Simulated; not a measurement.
The reference is PbS in the rock salt structure (space group Fm-3m, No. 225; a = 5.975 Å).

The other end (x = 1) is PbTe in the rock salt structure (space group Fm-3m, No. 225): 34.89 Å³/atom, gap 1.10 eV.

All numbers come from r2SCAN, no SOC, earlier PAW set.

Before the change:

```
Property    Value
--------  -------
Band gap  0.70 eV
```

Now apply this change: Te replaces 75.0 % of the S, ordered in a cell of 8 atoms (starting symmetry C2/m) and fully relaxed.

Starting cell:

```
CELL_PARAMETERS angstrom
      0.00000    -3.20207    -3.20207
     -3.20207    -3.20207     6.40415
     -6.40415     3.20207    -3.20207
ATOMIC_POSITIONS crystal
  Te 0.00000 0.00000 0.00000
  Te 0.50000 0.00000 0.50000
  Te 0.75000 0.50000 0.25000
  S  0.25000 0.50000 0.75000
  Pb 0.87500 0.75000 0.62500
  Pb 0.37500 0.75000 0.12500
  Pb 0.62500 0.25000 0.87500
  Pb 0.12500 0.25000 0.37500
```

**Question.** Predict the new deviation of the volume from the linear.

**Answer.** The deviation of the volume from the linear (Vegard-type) interpolation is -0.6 %.

**Question.** How does this affect the band gap?

**Answer.** The band gap increases by 0.31 eV (0.70 eV → 1.01 eV).

**Question.** How does this affect the mixing energy?

**Answer.** The mixing energy comes out as +23 meV/atom.

**Question.** How does this affect the gap character?

**Answer.** The gap character (in this cell's own zone, which can be folded) amounts to indirect, M₂ → L₂.

**Question.** Predict the new mean first-shell distances.

**Answer.** The mean first-shell distances comes out as S–Pb 3.055 Å (end compound 2.987 Å), Te–Pb 3.250 Å (end compound 3.268 Å).

These are small ordered cells, not random alloys; other orderings at the same x differ. With Pb and Te present, leaving out spin-orbit coupling can change the band edges. Stability against distortions was not tested. k-point labels follow each cell's own Brillouin zone.
